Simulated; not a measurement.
Start from Al in the fcc (Cu type) structure (space group Fm-3m, No. 225; a = 4.040 Å).

(Cell as relaxed with PBE.)

Levels (PAW, earlier PAW set): PBE (420 eV, without spin-orbit coupling); PBEsol (420 eV, without spin-orbit coupling).

Each level relaxes its own structure.

```csv
base,PBE,PBEsol
volume per atom,16.48 Å³,16.17 Å³
lattice parameter a,404.0 pm,401.4 pm
band gap,zero,zero
```

One thing is altered: a fraction x = 0.5 of the Al sites is given to Cu, ordered in a cell of 2 atoms (starting symmetry R-3m) and fully relaxed.

```json
[
 {"quantity": "mixing energy (to 0.01 eV only: unlike meshes or grids)", "PBE": "-0.12 eV/atom", "PBEsol": "-0.11 eV/atom"},
 {"quantity": "volume per atom", "PBE": "13.79 Å³", "PBEsol": "13.29 Å³"},
 {"quantity": "band gap", "PBE": "zero", "PBEsol": "zero"}
]
```

PBE's volume per atom lies 0.50 Å³ above PBEsol's (3.7 %); the two agree on the band gap. Neither level is exact; PBEsol is the comparison here, not a measurement.

Each cell is one ordered arrangement of few atoms, which overstates ordering effects compared with a random alloy. Whether these cells are dynamically stable was not tested. The final runs are not spin-polarised.
